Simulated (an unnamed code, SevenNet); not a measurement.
**HgO (P3₁21, No. 152; start mp-7826; the trigonal, cinnabar-type form, not the common orthorhombic one): properties by level of theory**

```json
[
 {"level (code)": "SevenNet-0 (SevenNet)", "equilibrium lattice constant a (Å)": "3.774", "c axis length (Å)": "8.899"},
 {"level (code)": "SevenNet-l3i5 (SevenNet)", "equilibrium lattice constant a (Å)": "3.741", "c axis length (Å)": "8.933"},
 {"level (code)": "LDA (unnamed code)", "equilibrium lattice constant a (Å)": "3.522", "c axis length (Å)": "8.617"},
 {"level (code)": "PBE (unnamed code)", "equilibrium lattice constant a (Å)": "3.809", "c axis length (Å)": "9.014"},
 {"level (code)": "PBEsol (unnamed code)", "equilibrium lattice constant a (Å)": "3.614", "c axis length (Å)": "8.746"},
 {"level (code)": "PBE-D4 (unnamed code)", "equilibrium lattice constant a (Å)": "3.661", "c axis length (Å)": "8.841"}
]
```

Caveats: the relaxation could not lower the start's symmetry, so the cell can be a saddle point above a distorted one (SevenNet-0, SevenNet-l3i5, LDA, PBE, PBEsol, PBE-D4). The unnamed code's density-functional and Hartree–Fock values are scalar-relativistic unless marked +SOC, with PAW data made under PBE.

Computed values are for the static lattice.

The start mp-7826 is a Materials Project structure.

The unnamed code is an electronic-structure program.
